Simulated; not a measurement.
S_O in rock-salt CaO (start: the O site; 64-site cell, 2×2×2 shifted sampling), Ca-rich (Δμ(O) = -5.89 eV, Δμ(S) = -4.35 eV, bounded by CaS (Fm-3m); only phases computed here count, gases as isolated molecules at 0 K). Method: PBE, PAW (plane waves to 420 eV). In charge state 0 (not spin-polarised) the formation energy is 1.69 eV. The crystal has 3.55 × 10^22 O sites per cm³.

### Question
Estimate the equilibrium concentration at 1100 K in the dilute limit, leaving out vibrational entropy and degeneracy.

### Answer
kT = 0.0948 eV; c = N exp(−E_f / kT) = 3.55 × 10^22 × exp(−17.8) ≈ 6 × 10^14 cm^-3. An error of 0.2 eV in E_f moves this by a factor of 8.
